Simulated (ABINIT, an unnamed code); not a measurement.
An unnamed-code input for a self-consistent single point of LaC2 (I4/mmm, 3 atoms in the cell) (DFT, PBEsol, plane waves, PAW files made with PBE):

Unnamed-code input:
```yaml
crystal:
  lattice:
    - [-1.937632, 1.937632, 3.222480]
    - [1.937632, -1.937632, 3.222480]
    - [1.937632, 1.937632, -3.222480]
  atoms:
    - { symbol: La, position_ang: [0.000000, 0.000000, 0.000000] }
    - { symbol: C, position_ang: [-0.000000, 0.000000, 2.589972] }
    - { symbol: C, position_ang: [-0.000000, 0.000000, 3.854988] }
kpoints:
  mp_grid: { grid: [14, 14, 14] }
hamiltonian:
  xc: pbesol
  pseudopotentials: { paw: { folder: ./paw }, kind: paw }
scf:
  occupations: { method: fermi_dirac, width: 0.0073 Ry }
output:
  forces: true
  eigenvalues: true
  stress: true
```

### Question
Give the ABINIT input for the same structure, mesh, smearing and functional.

### Answer
This is the input that was run; spellings and numerical settings could be chosen otherwise.

```
# LaC2, JTH v2.0 PBE PAW
pp_dirpath "./"
pseudos "La.GGA_PBE-JTH.xml, C.GGA_PBE-JTH.xml"
acell 4.2300369839 4.2300369839 4.2300369839 Angstrom
rprim
        -0.4580650258    0.4580650258    0.7618089422
         0.4580650258   -0.4580650258    0.7618089422
         0.4580650258    0.4580650258   -0.7618089422
natom 3
ntypat 2
znucl 57 6
typat 1 2 2
xcart
         0.0000000000    0.0000000000    0.0000000000
        -0.0000000000   -0.0000000000    2.5899716256
        -0.0000000000   -0.0000000000    3.8549883744
      Angstrom
ecut 26 Ha
pawecutdg 52 Ha
pawovlp -1
pawxcdev 0
ixc -116133
occopt 3
tsmear 0.00367493
nband 15
kptopt 1
ngkpt 14 14 14
nshiftk 1
shiftk 0 0 0
nstep 100
toldfe 1.0e-09
prtwf 0
prtden 0
enunit 2
```

Basis settings and potentials, where a program has them, do not carry over. This input uses DFT, PBEsol, plane waves, PAW (JTH v2.0 PBE PAW, files made for PBE). The width in Ry is rounded to four decimals.

The starting cell comes from a database of computed structures (which also holds hypothetical and non-ambient phases and stackings), without a prior relaxation at this level. Its lattice was rescaled by a random factor within 2.5 % of one. For this run, on top of that: lattice scaled by 0.98.
